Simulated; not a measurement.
Worked example: self-consistent single point of CsBr (Pm-3m, 2 atoms in the cell) in the unnamed code.

Method of the run: PBE with spin-orbit coupling, PAW files (plane waves; the unnamed code).

```yaml
crystal:
  lattice:
    - [4.33816, 0.00000, 0.00000]
    - [0.00000, 4.33816, 0.00000]
    - [0.00000, 0.00000, 4.33816]
  atoms:
    - { symbol: Cs, position: [0.00000, 0.00000, 0.00000] }
    - { symbol: Br, position: [0.50000, 0.50000, 0.50000] }
```

Reference input (self-consistent single point, DFT, PBE, plane waves, PAW files): basis.ecutwfc = 420 eV; kpoints.mp_grid.grid = 6 6 6; hamiltonian.xc = pbe; hamiltonian.pseudopotentials = {kind: paw} (the program's default PAW files); scf.occupations.method = fixed. This run's input differs from it in these lines:

Unnamed-code input:
```diff
@@ -15,3 +15,6 @@
   xc: pbe
-  pseudopotentials: { paw: { folder: ./paw }, kind: paw }
+  pseudopotentials: { paw: { folder: ./paw }, kind: paw_fr }
+magnetization:
+  noncollinear: true
+  spin_orbit: true
 scf:
```

The program printed (abridged):

```
SCF iter   1: F=—  HF=-8462.680123 eV  |F-HF|=—  |Δ(HF+E_count)|=         —  Δρ=2.71e-2  dr2=1.17e0  dr2_m=0.00e0 (ungated)  ethr=3.10e-3  |M|=0.00e0 ∫|m|=0.00e0 μB  |m|>n=0.0e0 m-floor=0.0e0 τ_xc=0.0e0  β_m=0.30  ⟨swp⟩=6.0  Hψ=1099  notcnv=0  defer=66
all-band conjugate gradients solve this SCF's bands
preconditioner: auto → Resta (q_TF=auto, 2.079 Å⁻¹)
spin=Noncollinear: Resta preconditioning applied to the charge; magnetization (m_x, m_y, m_z) channels mix plain (no charge-response kernel on spin).
   [... lines left out ...]
SCF iter   6: F=—  HF=-8462.248902 eV  |F-HF|=—  |Δ(HF+E_count)|=   5.20e-5  Δρ=2.73e-5  dr2=4.77e-7  dr2_m=0.00e0 (ungated)  ethr=2.38e-7  |M|=0.00e0 ∫|m|=0.00e0 μB  |m|>n=0.0e0 m-floor=0.0e0 τ_xc=0.0e0  β_m=0.95  ⟨swp⟩=2.0  Hψ=375  notcnv=0  defer=78
SCF iter   7: F=-8462.248903 eV  HF=-8462.248903 eV  |F-HF|=2.54e-8  |Δ(HF+E_count)|=   6.18e-7  Δρ=6.44e-6  dr2=2.96e-8  dr2_m=0.00e0 (ungated)  ethr=6.25e-10  |M|=0.00e0 ∫|m|=0.00e0 μB  |m|>n=0.0e0 m-floor=0.0e0 τ_xc=0.0e0  ⟨swp⟩=13.5  Hψ=1762  notcnv=0
SCF 1 converged in 7 iterations: F = -8462.248903 eV  dr2 = 2.96e-8
Magnetization: |M| = 0.0000 μB,  M = (+0.0000, +0.0000, +0.0000) μB
Absolute magnetization: 0.0000 μB (∫|m|)
  site 0: m = (+0.0000, +0.0000, +0.0000) μB, |m| = 0.0000 μB  (R = 1.55 Å)
  site 1: m = (+0.0000, +0.0000, +0.0000) μB, |m| = 0.0000 μB  (R = 1.55 Å)
Free energy (F): -8462.248903 eV
Internal energy: -8462.248903 eV  (E = F + TS)
E sigma→0 (E₀):  -8462.248903 eV
Fermi energy:    2.998181 eV
--- Forces (eV/Å), atoms counted from 1 ---
  atom   1  Cs     0.00000000    -0.00000000     0.00000000
  atom   2  Br    -0.00000000     0.00000000     0.00000000
--- Stress (GPa, compression-positive) ---
        0.471281      -0.000000       0.000000
       -0.000000       0.471281       0.000000
        0.000000       0.000000       0.471281
  P = ⅓ Tr σ = 0.4713 GPa (4.713 kbar)
  The stress holds the Pulay correction. Without it, at fixed plane waves, as pw.x and ABINIT print it: P = 0.4689 GPa
```

The run converged in 7 iterations. Against the reference run the pressure stays at 0.47 GPa and the gap on the mesh goes from 4.387 to 4.220 eV.

The starting cell comes from a database of computed structures (which also holds hypothetical and non-ambient phases and stackings), without a prior relaxation at this level. Its lattice was rescaled by a random factor within 2.5 % of one. The unnamed code's pressure includes its estimate of the finite-basis (Pulay) stress.
